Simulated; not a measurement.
CsCl-type TlI (high-temperature phase) was calculated with RPBE (PAW).

Settings: plane-wave cutoff 520 eV, scalar-relativistic PAW data made under PBE.

Computed at the level's own relaxed cell.

Give the computed equilibrium volume per atom and lattice parameter a.


- equilibrium volume per atom: 43.92 Å³/atom
- lattice parameter a: 4.445 Å

Note: the cell is over a tenth larger than the published one: the level's own overestimate first of all, though another phase or state, or a fault of the published cell, is possible.

Spin–orbit coupling is not included; it can shift volumes and moduli of such heavy elements.

Computing time: very roughly 50 core-seconds.
